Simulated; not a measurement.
A structure of HfS2 on HfS2 (HfS2 octahedral (1T); facing atoms over hollows or bridges) off equilibrium:

```
CELL_PARAMETERS angstrom
      3.61773     0.00000     0.00000
     -1.80887     3.13305     0.00000
      0.00000     0.00000    27.10000
ATOMIC_POSITIONS crystal
  S  0.66667 0.33333 0.33210
  Hf 0.00000 0.00000 0.38561
  S  0.33333 0.66667 0.43911
  S  0.66667 0.33333 0.56089
  Hf 0.00000 0.00000 0.61439
  S  0.33333 0.66667 0.66790
```

All values below come from PBE+D3(BJ) (plane waves to 420 eV, PAW). Spin–orbit coupling is left out. Its k-point mesh 9×9×1, Fermi–Dirac width 0.01 eV. A dipole correction is on.

Problem. What forces act on the atoms (eV/Å, in the order given)?

Solution. 
```tsv
atom	Fx	Fy	Fz
S1	0.000	0.000	-0.061
Hf2	0.000	0.000	0.049
S3	0.000	0.000	0.124
S4	0.000	0.000	-0.124
Hf5	0.000	0.000	-0.049
S6	0.000	0.000	0.061
```
